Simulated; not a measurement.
Functionals compared on the (101) surface of rutile SnO2 in its 1x1 cell (cut with top plane 2 O, bottom plane 2 O), outermost plane spacing 0.82 Å in the ideal cut, in the program (plane waves, PAW). The structure was relaxed with PBE; the other rows are single points on it, each with its references at the same level. Cutoff 420 eV (500 eV for r2SCAN). Ionisation potential less electron affinity is the bulk band gap; PBE's edges come from a band calculation, the others move with the bulk's levels on the slab's mesh. HSE06 used the coarser mesh 3x3x1.

Set-up: 30 atoms, O20Sn10, 12.4 Å thick at the start; mesh 5x5x1; 0.025 eV smearing; dipole correction on; all atoms relaxed; held to the start's symmetry, so lower structures may exist; no spin, no spin-orbit, no U. These notes are the PBE run's.

| functional | surface energy (J/m²) | ionisation potential (eV) | electron affinity (eV) | rough cost of the single point |
|---|---|---|---|---|
| PBE | 1.38 | 7.36 | 6.68 | – |
| LDA | 1.82 | 7.68 | 7.15 | very roughly 110 core-seconds |
| PBEsol | 1.59 | 7.39 | 6.81 | around 2.1 core-minutes (rough) |
| RPBE | 1.17 | 7.23 | 6.46 | very roughly 2.1 core-minutes |
| r2SCAN | [?] | [?] | [?] | very roughly 4 core-minutes |
| HSE06 | 1.67 | 8.66 | 6.28 | around 25 core-minutes (rough) |

Problem. Some entries are withheld; supply them.

Solution. 
- r2SCAN, surface energy (J/m²): 1.77
- r2SCAN, ionisation potential (eV): 7.79
- r2SCAN, electron affinity (eV): 6.47

The program is a code for electronic structure.
